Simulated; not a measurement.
A free zigzag chain of Al atoms, off equilibrium:

```
CELL_PARAMETERS angstrom
     12.50000     0.00000     0.00000
      0.00000    11.00000     0.00000
      0.00000     0.00000     4.25000
ATOMIC_POSITIONS crystal
  Al 0.44500 0.50000 0.00000
  Al 0.55500 0.50000 0.50000
```

Level of theory: PBE (plane waves to 420 eV, PAW). Mesh 1×1×72. No spin polarisation, so a magnetic state wasn't tested. It repeats along c; a and b span vacuum. A hypothetical model. Fermi–Dirac width 0.02 eV.

Problem. What forces act on the atoms (eV/Å, in the order given)?

Solution. 
| atom | Fx | Fy | Fz |
|---|---|---|---|
| Al1 | -0.211 | 0.000 | 0.000 |
| Al2 | 0.211 | 0.000 | 0.000 |
